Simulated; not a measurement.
Take Cd in the hcp (Mg type) structure (space group P6_3/mmc, No. 194; a = 3.016 Å, c = 5.822 Å) as the base.

Level of theory: PBE, PAW, 420 eV (scalar-relativistic without spin-orbit coupling), earlier PAW set.

Before the change:

The lattice parameter a is 3.016 Å. The c/a ratio is 1.930.

Perturbation: a hydrostatic pressure of 0.3 GPa.

Question: What does the calculation give for the lattice parameter a after the change?

Answer: The lattice parameter a shrinks by 0.004 Å (3.016 Å → 3.012 Å).

Question: How does this affect the c/a ratio?

Answer: The c/a ratio shrinks by 0.0077 (1.930 → 1.923).

Load acts through the strain it causes; cell and atoms are relaxed under it. No phonon test of stability was made.
